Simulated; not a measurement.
The reference is BeSe in the zinc blende structure (space group F-43m, No. 216; a = 5.1289 Å).

Levels (PAW): PBEsol (420 eV, scalar-relativistic without spin-orbit coupling); r2SCAN (500 eV, scalar-relativistic without spin-orbit coupling).

Its gap is 2.47 eV with PBEsol and 3.08 eV with r2SCAN.

Perturbation: S takes the place of Se on all its sites; the structure is relaxed again.

With PBEsol the gap becomes 2.91 eV.

Q: If the r2SCAN correction stayed the same, what would the r2SCAN gap be, and what does the r2SCAN run give?

A: A rigid correction of +0.61 eV gives 3.52 eV. The r2SCAN run gives 3.55 eV, so the two effects roughly add.

Single points use the geometry relaxed with PBEsol. Whether these cells are dynamically stable was not tested.
